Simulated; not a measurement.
BaAg2GeS4, pressure series

Take BaAg₂GeS₄ (space group I-42m, No. 121; a = 6.846 Å, c = 8.279 Å) as the base.

Cell and atoms are relaxed at each pressure.

All numbers come from PBE (PAW, spin-orbit coupling left out).

```json
[
 {"variant": "base", "lattice parameter a": "6.846 Å", "smallest direct gap": "1.22 eV", "electron mass": "0.27 mₑ along c, 0.18 mₑ across (at Γ)"},
 {"variant": "pressure 0.3 GPa", "lattice parameter a": "6.837 Å", "smallest direct gap": "1.20 eV", "electron mass": "0.27 mₑ along c, 0.18 mₑ across (at Γ)"},
 {"variant": "pressure 0.7 GPa", "lattice parameter a": "6.831 Å", "smallest direct gap": "1.16 eV", "electron mass": "0.27 mₑ along c, 0.18 mₑ across (at Γ)"},
 {"variant": "pressure 1.5 GPa", "lattice parameter a": "6.817 Å", "smallest direct gap": "1.10 eV", "electron mass": "0.28 mₑ along c, 0.18 mₑ across (at Γ)"},
 {"variant": "pressure 3 GPa", "lattice parameter a": "6.790 Å", "smallest direct gap": "1.01 eV", "electron mass": "0.29 mₑ along c, 0.18 mₑ across (at Γ)"},
 {"variant": "pressure 5 GPa", "lattice parameter a": "6.757 Å", "smallest direct gap": "0.92 eV", "electron mass": "0.30 mₑ along c, 0.18 mₑ across (at Γ)"},
 {"variant": "pressure 7.5 GPa", "lattice parameter a": "6.721 Å", "smallest direct gap": "0.83 eV", "electron mass": "0.31 mₑ along c, 0.18 mₑ across (at Γ)"},
 {"variant": "pressure 10 GPa", "lattice parameter a": "6.689 Å", "smallest direct gap": "0.77 eV", "electron mass": "–"}
]
```

Load acts through the strain it causes; cell and atoms are relaxed under it. Effective masses come from finite differences of ±0.01 Å⁻¹. No phonon test of stability was made. No other phases were tried under pressure.
